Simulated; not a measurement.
# CdSe: energy against volume

CdSe (zinc blende, F-43m, 28.116 Å³/atom at rest, cube axes along x, y and z) under an equal strain ε along all three axes. PBEsol in a plane-wave DFT program (PAW, default set), 420 eV, 9×9×9 Γ-centred mesh, Fermi-Dirac smearing 0.05 eV; ions are relaxed within the symmetry of each cell.

Here V stands for volume and E for E less E0.

```csv
volume (Å³/atom),E less E0 (meV/atom),pressure (GPa)
26.463,17.77,3.64
26.870,9.81,2.63
27.281,4.29,1.69
27.697,1.06,0.81
28.116,0.00,0.00
28.540,1.01,-0.75
28.968,3.95,-1.45
29.401,8.75,-2.09
29.837,15.28,-2.69
30.723,?,?
```

The 9 complete rows are fitted with the third-order Birch-Murnaghan form, a cubic in V^(-2/3), E against V. With u = V^(-2/3) - 0.1082, the rows have u = 0.0044092, 0.0032692, 0.0021468, 0.0010391, -0.0000489, -0.0011227, -0.0021800, -0.0032235, -0.0042487. Least squares gives E = 0.005 + 94.0·u + 880040·u² + 2789016·u³. Residuals (row less fit): 0.003, -0.005, 0.000, 0.004, -0.003, 0.005, -0.003, -0.003, 0.002; standard error 0.005 (degrees of freedom: 5). Its minimum lies at u = -0.0000534, so V0 = (0.1081466)^(-3/2) = 28.12. There d²E/du² = 1759000 and d³E/du³ = 1.673e7, so B0 = (4/9) × 28.12^(-7/3) × 1759000 × 0.160218 = 52.1 GPa (the last factor turns the table's units into GPa).

Q: Estimate the missing E (V = 30.723); what did the run itself give?

A: u = -0.0062570, so E = 0.005 + 94.0 × (-0.0062570) + 880040 × (-0.0062570)² + 2789016 × (-0.0062570)³ = 33.187 meV/atom. The calculation gives 33.17 meV/atom, 0.017 meV/atom below the prediction (0.1 % of the range of E in the table). The row lies outside the fitted rows, so this is an extrapolation. The fitted rows scatter only by rounding.

Other structures, which can take over under pressure, weren't tried. CdSe stands in this structure, whereas wurtzite is the usual form. Rows are the converged runs of the series near zero and its far end; series whose fitted rows scatter by over a few per cent of the range, as at a crossing or softening among them, aren't shown in this form.
